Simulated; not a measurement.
An input (DFT with PBE, PAW potentials and a 420 eV plane-wave cutoff, scalar-relativistic without spin-orbit coupling):

Input:
```yaml
crystal:
  lattice:
    - [-1.8044096908, 1.8044096908, 7.6555292891]
    - [1.8044096908, -1.8044096908, 7.6555292891]
    - [1.8044096908, 1.8044096908, -7.6555292891]
  atoms:
    - { symbol: Hf, position: [0.6667826129, 0.6667826129, 0] }
    - { symbol: Zr, position: [0, 0, 0] }
    - { symbol: Hf, position: [0.3332173871, 0.3332173871, 0] }
    - { symbol: O, position: [0.5837609151, 0.0837609151, 0.5] }
    - { symbol: O, position: [0.9162390849, 0.4162390849, 0.5] }
    - { symbol: O, position: [0.25, 0.75, 0.5] }
    - { symbol: O, position: [0.4162390849, 0.9162390849, 0.5] }
    - { symbol: O, position: [0.75, 0.25, 0.5] }
    - { symbol: O, position: [0.0837609151, 0.5837609151, 0.5] }
basis: { ecutwfc: 420, ecutrho_ratio: 4, xc_grid: 2, fft_grid_basis: typed }
kpoints: { mp_grid: { grid: [13, 13, 13] } }
hamiltonian:
  xc: pbe
  dispersion: none
  pseudopotentials: { kind: paw }
scf: { occupations: { method: fermi_dirac, width: 0.05 }, convergence: { dr2_threshold: 0.0000000009 } }
output: { forces: true, stress: true }
checkpoint: { write: state.ck, write_every: 1000 }
```

Question: Which symmetry and how many k-points will the program report, and about how many plane waves at Γ?

Answer: Space group I4/mmm (ITA 139) with 16 operations, k-points 196 of 2197, and 1933 plane waves at Γ.

These are small ordered cells, not random alloys; other orderings at the same x differ. No phonon test of stability was made. The cell was made from ZrO2 by this change: x(Hf) = 0.667, 9 atoms, I4/mmm.
